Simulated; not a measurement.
SiC (wurtzite, 2H), pyramidal I {10-11} plane, cut in the gap of 1.08 Å between C and Si layers, slip along 1/3<11-20>. One fault in a tilted cell, atoms relaxed along the normal alone, height held. The relaxation kept the symmetry of its start, so a lower minimum of less symmetry isn't excluded. Γ-centred 9×5×2 mesh, Fermi-Dirac smearing of 0.05 eV. On the geometry relaxed with PBE (plane waves, PAW), PBE's highest fault energy of the shifts 1/6, 1/3, 1/2 and 2/3 is 4.07 J/m². Spin-orbit coupling is left out.

### Question
What does r2SCAN give on the same geometry, and which way does PBE differ? What does the single point cost against one with a GGA (PBEsol)?

### Answer
4.29 J/m²: PBE lies below it by 5 %. The others differ from it by -8 % (LDA), -6 % (PBEsol). A single point costs roughly 3 times PBEsol's. r2SCAN is a yardstick, not the exact value, and runs at PBE's lattice, where the bulk stands at -7.5 GPa in LDA, -3.4 GPa in PBEsol, -3.5 GPa in r2SCAN.
